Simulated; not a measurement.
The parent structure is CdTe in the zinc blende structure (space group F-43m, No. 216; a = 6.489 Å).

Now apply this change: a fraction x = 0.333 of the Cd sites is given to Zn, ordered in a cell of 6 atoms (starting symmetry P3m1) and fully relaxed.

The other end (x = 1) is ZnTe in the zinc blende structure (space group F-43m, No. 216): 27.90 Å³/atom, gap 1.24 eV.

Levels (PAW): PBEsol (420 eV, no SOC); PBEsol+SOC (420 eV, noncollinear with spin-orbit coupling).

The geometry is relaxed with PBEsol.

- PBEsol width of the top valence band: 1.76 eV
- PBEsol electron mass: 0.072 mₑ along c, 0.060 mₑ across (at Γ)
- PBEsol gap character: direct at Γ

Question: How does going to PBEsol+SOC change the width of the top valence band, hole mass, electron mass and gap character?

Answer: The width of the top valence band goes up by 0.23 eV (1.76 eV → 1.99 eV); the hole mass amounts to 1.1 mₑ along c, 0.066 mₑ across (at Γ); the electron mass changes from 0.072 mₑ along c, 0.060 mₑ across (at Γ) to 0.058 mₑ along c, 0.048 mₑ across (at Γ); the gap character (in this cell's own zone, which can be folded) remains direct at Γ.

Single points use the geometry relaxed with PBEsol. Differences between runs with and without spin-orbit coupling are approximate. These are small ordered cells, not random alloys; other orderings at the same x differ. With Te present, leaving out spin-orbit coupling can change the band edges. Effective masses come from finite differences of ±0.01 Å⁻¹. Whether these cells are dynamically stable was not tested. Labels are those of the standard path for the cell's own space group.
